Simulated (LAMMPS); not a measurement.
MD of Mo (bcc) at zero pressure, 250 atoms, as a crystal; each row is its own run.

Computed with MD with a machine-learned potential, pair style snap, file Mo_Chen_PRM2017.snap; code LAMMPS.

| T (K) | volume (Å³/atom) |
|---|---|
| 200 | 15.847 |
| 300 | 15.883 |
| 1300 | 16.268 |
| 1740 | 16.451 |
| 2610 | 16.969 |

Problem. Fit a straight line, y = a + b x, to these rows (x is the first column, y the second) and predict the run at x = 2170.

Solution. Least squares gives a = 15.727 and b = 0.0004523. At x = 2170 the fit predicts 16.709 Å³/atom. The run itself gave 16.682 ± 0.006 Å³/atom, so the fit is 0.16 % high.

Caution (rows 1740; 2170; 2610): a run this short can hold a crystal over, or a liquid under, the potential's own melting point, which these runs don't give.
